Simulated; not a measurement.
System: PbSnS2 (Pmc2₁, No. 26, 8 atoms in the cell; start mp-1218951). Method: dielectric-dependent PBEsol hybrid (PAW).

Run with plane-wave cutoff 460 eV, 6×6×2 k mesh (along the axes of the cell as run), Fermi–Dirac smearing 0.01 eV, exact-exchange fraction 0.063 as found, scalar-relativistic PAW data made under PBE.

Cell (relaxed with PBE-D3(BJ)):

PbSnS$_{2}$ is taken in the orthorhombic space group Pmc2₁ (No. 26), Pearson symbol oP8. Lattice parameters: a = 4.0844 Å, b = 4.2453 Å, c = 11.4087 Å, α = β = γ = 90.00°. Sn on 2b sees 3 S at 2.572–2.683 Å and 2 S at 3.243 Å (no clear gap to further neighbours). Pb on 2a is surrounded by 3 S at 2.822 Å and 2 S at 3.136 Å and 1 S at 3.295 Å. S1 on 2a is coordinated by 2 Sn at 2.683 Å and 2 Sn at 3.243 Å and 1 Pb at 2.823 Å and 1 Pb at 3.295 Å. S2 on 2b is coordinated by 1 Sn at 2.572 Å and 2 Pb at 2.822 Å and 2 Pb at 3.136 Å (square pyramidal). (Neighbours: up to the widest gap in distance over summed covalent radii, below 1.35, at either atom; cation-cation and far metal-metal contacts left out.)

Estimate the band gap, smallest direct gap on the k points sampled and direct gap at Γ that the calculation returns.


- band gap = 0.94 eV
- smallest direct gap on the k points sampled = 1.10 eV
- direct gap at Γ = 1.89 eV

Note: cell and atoms aren't relaxed at this level (pressure -1.0 GPa).

Spin–orbit coupling is not included; with these elements it can move the gap by several tenths of an eV or more.

The computed numbers hold no vibrational or temperature effects.

Computing time: around 20 core-minutes (rough).

A start named mp-… is a Materials Project structure, which need not be a measured phase.
